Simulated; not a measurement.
Consider AlNi in the CsCl type structure (space group Pm-3m, No. 221; a = 2.893 Å; not spin-polarised; relaxed with 0.1 eV smearing). Axes: x, y, z lie along the cube axes.

Calculations: PBE (plane waves to 420 eV, PAW, scalar-relativistic without spin-orbit coupling), earlier PAW set.

For the base:

```
Quantity                        Result
-----------------------------  -------
Shortest interatomic distance  2.506 Å
Pressure                       0.0 GPa
```

It is then changed as follows: strain tensor (xx, yy, zz, yz, xz, xy) = (+0.72, +2.25, +1.64, +0.69, −0.23, −0.88) %; the atoms relax in the strained cell.

**Question.** How does this affect the energy relative to the base, shortest interatomic distance and pressure?

**Answer.** The energy rises by 14 meV/atom; the shortest interatomic distance goes up by 0.016 Å, from 2.506 Å to 2.522 Å; the pressure (mean of the normal stresses, compression positive) goes from zero to -6.5 GPa.

No phonon test of stability was made. Starting moments died away, wholly or in part, for the base; another magnetic solution may exist. The final runs are not spin-polarised.

The program is a quantum-chemistry and plane-wave code.
